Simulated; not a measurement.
# FeCo, pressure series

The parent structure is FeCo (space group Cmmm, No. 65; a = 2.7827 Å, b = 3.9820 Å, c = 3.9425 Å; ferromagnetic; a cell from a computed database, its experimental status unchecked).

Cell and atoms are relaxed at each pressure.

The values are results of an electronic-structure code, PBEsol, PAW, cutoff 420 eV, no spin-orbit coupling, not measurements.

```json
[
 {"case": "base", "largest site moment": "2.56 μB", "shortest interatomic distance": "2.413 Å", "density": "8.73 g/cm³"},
 {"case": "pressure −2 GPa", "largest site moment": "2.57 μB", "shortest interatomic distance": "2.420 Å", "density": "8.65 g/cm³"},
 {"case": "pressure −1 GPa", "largest site moment": "2.56 μB", "shortest interatomic distance": "2.416 Å", "density": "8.69 g/cm³"},
 {"case": "pressure 0.3 GPa", "largest site moment": "2.56 μB", "shortest interatomic distance": "2.412 Å", "density": "8.74 g/cm³"},
 {"case": "pressure 0.7 GPa", "largest site moment": "2.55 μB", "shortest interatomic distance": "2.410 Å", "density": "8.75 g/cm³"},
 {"case": "pressure 1.5 GPa", "largest site moment": "2.55 μB", "shortest interatomic distance": "2.408 Å", "density": "8.78 g/cm³"},
 {"case": "pressure 3 GPa", "largest site moment": "2.54 μB", "shortest interatomic distance": "2.402 Å", "density": "8.84 g/cm³"},
 {"case": "pressure 5 GPa", "largest site moment": "2.52 μB", "shortest interatomic distance": "2.396 Å", "density": "8.92 g/cm³"},
 {"case": "pressure 7.5 GPa", "largest site moment": "2.50 μB", "shortest interatomic distance": "2.388 Å", "density": "9.01 g/cm³"},
 {"case": "pressure 10 GPa", "largest site moment": "2.48 μB", "shortest interatomic distance": "2.381 Å", "density": "9.10 g/cm³"}
]
```

The magnetic state is the one reached from the starting moments; the real material's order can differ, and small cells can't hold many antiferromagnetic ones. Load acts through the strain it causes; cell and atoms are relaxed under it. Stability against distortions was not tested. Competing high-pressure phases were not computed.
